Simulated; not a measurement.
An H-capped Si nanowire along [110], 24 atoms a period besides the caps, stretched and compressed along its axis from its relaxed period of 3.975 Å, atoms relaxed at each length.

The numbers are results of PBE (plane waves to 420 eV, PAW), not measurements. Mesh 1×1×8. No spin polarisation. It repeats along c; a and b span vacuum. An idealised model, cut from the bulk lattice. It keeps the symmetry and period of its start, so it need not be a minimum against all distortions. Buckling under compression is shut out by symmetry and the short period. Energies are free energies at a Fermi–Dirac width of 0.02 eV, from the unstrained cell.

```tsv
strain (%)	energy (meV a period)	axial force (nN)	PBE gap (eV)
-3.0	+241	-6.68	1.49
-1.5	+58	-3.19	1.46
0.0	0	0.00	1.43
+1.5	+56	+2.96	1.38
+3.0	+217	+5.65	1.29
+6.0	+816	+10.29	1.02
```

The slope of the force at zero strain is 210 nN.
